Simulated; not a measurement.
Band offset of CsPbBr3/CsSnBr3 (001) on CsPbBr3 by the potential line-up, from a (001) superlattice of 4 unit cells of CsPbBr3 and 4 of CsSnBr3 (both in the cubic perovskite type), in-plane lattice that of CsPbBr3 strained by -1 %; the cell holds Cs8Br24Pb4Sn4 (CsPbBr3 and CsSnBr3 held in this type, which need not be the stable form; untilted and non-polar, as the cell's symmetry holds it, where a distortion can lie lower). Offsets are the edge of CsSnBr3 less that of CsPbBr3.

Levels used, each named beside its values: PBE (plane waves to 420 eV, PAW); HSE06 (plane waves to 420 eV, PAW). Geometries and values that name no level are of the first. Values not marked SOC have no spin–orbit coupling. Its k-point mesh 5×5×1, Fermi–Dirac width 0.01 eV. HSE06 ran on meshes of its own (3×3×1, 4×4×3, 4×4×4, 3×3×3); its edges and gaps are taken over the mesh and over extra points off it, mostly where PBE has its edges.

```json
[
 {"quantity (eV)": "valence edge over the bulk's mean potential (HSE06)", "CsPbBr3": "0.405", "CsSnBr3": "0.924"},
 {"quantity (eV)": "conduction edge over the same (HSE06)", "CsPbBr3": "2.657", "CsSnBr3": "2.065"}
]
```

In the superlattice the mean electrostatic potential energy in CsSnBr3 lies +0.407 eV against that in CsPbBr3 (PBE).

Work out the offsets and the type of alignment without spin–orbit coupling.

Valence: 0.924 − (0.405) + (+0.407) = +0.926 eV. Conduction: 2.065 − (2.657) + (+0.407) = -0.185 eV. Without spin–orbit coupling the junction is type I (straddling). That type isn't safe for the real materials: the coupling lowers the Pb 6p conduction edge of CsPbBr3 far more than the Sn 5p edge of CsSnBr3, which can turn the sign of this small conduction offset and make the junction type II (staggered).
